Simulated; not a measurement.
KBr with two functionals, 6 layers

The reference is KBr in the rock salt structure (space group Fm-3m, No. 225; a = 6.705 Å). Axes: x, y, z lie along the cube axes.

(Cell as relaxed with PBE.)

Levels (PAW): PBE (420 eV, no spin-orbit coupling); r2SCAN (500 eV, no spin-orbit coupling).

Each level relaxes its own structure.

```csv
base,PBE,r2SCAN
volume per atom,37.68 Å³,36.07 Å³
lattice parameter a,6.705 Å,6.608 Å
band gap,4.31 eV,5.07 eV
```

Modification: a free-standing slab of 6 layers (12 atoms, 2 a layer) is cut normal to the z axis, with 15 Å of vacuum and the in-plane cell held at bulk.

```tsv
quantity	PBE	r2SCAN
shift of the gap caused by the change	0.00 eV	(withheld)
shortest interatomic distance	3.305 Å	(withheld)
band gap	4.31 eV	(withheld)
excess energy per area of both faces (slab less bulk energy over the cell's area: twice a surface energy)	0.21 J/m²	(withheld)
```

Question: Given the PBE results, estimate those of r2SCAN.

Answer: 
- shift of the gap caused by the change, r2SCAN: +0.03 eV
- shortest interatomic distance, r2SCAN: 3.269 Å
- band gap, r2SCAN: 5.10 eV
- excess energy per area of both faces (slab less bulk energy over the cell's area: twice a surface energy), r2SCAN: 0.27 J/m²

PBE's shift of the gap caused by the change lies 0.03 eV below r2SCAN's; PBE's shortest interatomic distance lies 0.036 Å above r2SCAN's (1.1 %); PBE's band gap lies 0.79 eV below r2SCAN's; PBE's excess energy per area of both faces lies 0.06 J/m² below r2SCAN's. Neither level is exact; r2SCAN is the comparison here, not a measurement.

The excess energy carries the mismatch between the slab's and the bulk's meshes. Stability against distortions was not tested.
